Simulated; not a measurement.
A working input for a (101) slab of Mn3Rh (cut from a parent of space group no. 221; 8 atoms in the cell) (DFT, LDA (PW92), plane waves, default PAW files made with PBE):

Input:
```yaml
crystal:
  lattice:
    - [3.60559000, 0.00000000, 0.00000000]
    - [0.00000000, 5.09907400, 0.00000000]
    - [0.00000000, 0.00000000, 19.82430000]
  atoms:
    - { symbol: Mn, position: [0.50000000, 0.37500000, 0.40354500], spin: 4.0 }
    - { symbol: Mn, position: [0.00000000, 0.12500000, 0.46785000], spin: 4.0 }
    - { symbol: Mn, position: [0.50000000, 0.87500000, 0.40354500], spin: 4.0 }
    - { symbol: Mn, position: [0.50000000, 0.87500000, 0.53215000], spin: 4.0 }
    - { symbol: Mn, position: [0.00000000, 0.62500000, 0.59645500], spin: 4.0 }
    - { symbol: Mn, position: [0.50000000, 0.37500000, 0.53215000], spin: 4.0 }
    - { symbol: Rh, position: [0.00000000, 0.62500000, 0.46785000] }
    - { symbol: Rh, position: [0.00000000, 0.12500000, 0.59645500] }
basis:
  ecutwfc: 420.0
kpoints:
  mp_grid:
    grid: [7, 5, 1]
hamiltonian:
  xc: lda
  pseudopotentials:
    kind: paw
magnetization:
  spin_polarized: true
scf:
  occupations:
    method: cold
    width: 0.272
output:
  forces: true
  eigenvalues: true
  stress: true
```

The run converged in 33 iterations: free energy E − TS (on the zero of these files) -35597.2982 eV; Fermi level (on the code's own zero) 2.17 eV; pressure averaged over the cell with its vacuum -3.29 GPa; largest force (vector length) 1.085 eV/Å; size of the cell's spin moment 3.98 μB. Each of these slips is then made, one at a time:

(1)
Cartesian positions (in Å) typed under `position`, where they are read as fractional

(2)
magnetization.spin_polarized: true → default, and the starting moments (`spin`) of all atoms removed

Task: How does each altered input end?

Result: 
(1) Fractional and Cartesian coordinates mixed up. The run converged in 27 iterations without an error; against the sound input the free energy rises by 2.53 eV/atom, the largest force goes from 1.085 to 1.847 eV/Å and the size of the net moment goes from 0.50 to 3.58 μB/atom.

(2) No spin polarisation for a cell with magnetic atoms. The run converged in 10 iterations without an error; against the sound input the free energy rises by 214 meV/atom, the largest force goes from 1.085 to 2.640 eV/Å and the net moment of 0.50 μB/atom is absent without spin.

The starting cell comes from a database of computed structures (which also holds hypothetical and non-ambient phases and stackings), without a prior relaxation at this level. The slab is cut from that crystal, and its faces are unrelaxed. The magnetic order is the collinear one reached from the typed start, in which some Mn moments of the sound input turned antiparallel to the others; other orders were not searched systematically. The program warned that a starting moment was not kept. The program warned that, by what it read of turns of the moments, another magnetic order lies lower. The two faces of this cut differ, and no dipole correction was used. In the base run, forces exceed 1 eV/Å.

Left out of this page: 4 runs of the series with a known weakness of the program; 1 run of the series stopped by limits of time or memory.
